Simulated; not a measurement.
Functionals compared on CO on the 1x1 (100) surface of rock-salt TiN (cut with top plane N + Ti), one in a 2x2 cell, started at the site 'bridge N-Ti (span 2.1 Å)', in the program (plane waves, PAW). The structure was relaxed with PBE; the other rows are single points on it, each with its references at the same level. Cutoff 420 eV (500 eV for r2SCAN).

Host crystal: rock-salt TiN, a metal or without a clear band gap (PBE).

Set-up: 34 atoms, 6.5 Å thick at the start under the adsorbate (thin: gaps and levels are the slab's own); mesh 5x5x1; 0.1 eV smearing; dipole correction on; 16 atoms held, the rest relaxed; start symmetry kept, larger cells not searched; no spin, no spin-orbit, no U, no dispersion correction. At the end it is bonded to Ti. In PBE it is, or lies within 0.03 eV of, the lowest of the starts that converged. These notes are the PBE run's. Adsorption energies are against CO(g). A negative adsorption energy means that the adsorbate is more stable on the surface than in its reference.

| functional | adsorption energy (eV) | work function of the top face (eV) | change of the work function (eV) | rough cost of the single point |
|---|---|---|---|---|
| PBE | -0.66 | 3.63 | 0.81 | – |
| RPBE | -0.44 | 3.48 | 0.85 | roughly 3 core-minutes |
| r2SCAN | ___ | ___ | ___ | very roughly 6 core-minutes |

Complete the blanks.


- r2SCAN, adsorption energy (eV): -0.75
- r2SCAN, work function of the top face (eV): 3.57
- r2SCAN, change of the work function (eV): 0.85

The program is a first-principles code.
